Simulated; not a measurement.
Consider a (001) superlattice of 6 layers of MgO and 6 of TaN (both in the rock salt type), in-plane lattice that of MgO; the cell holds Mg6O6Ta6N6 (TaN held in this type, which need not be the stable form). TaN is a metal, and barriers are from its Fermi level to the edges of the other layer.

These are PBE (plane waves to 420 eV, PAW) values and carry that method's errors. Spin–orbit coupling is left out; the runs are not spin-polarised. Its k-point mesh 12×12×2, Fermi–Dirac width 0.05 eV.

**Question.** Predict its period and band alignment.

**Answer.** 
| Quantity | Result |
|---|---|
| period | 27.43 Å |
| in-plane lattice vector | 3.008 Å |
| strain of bulk TaN held on this lattice, in plane and along the normal | -3.71 %, then +2.24 % |
| hole barrier (PBE) | 3.94 eV |
| electron barrier (PBE) | 0.53 eV |
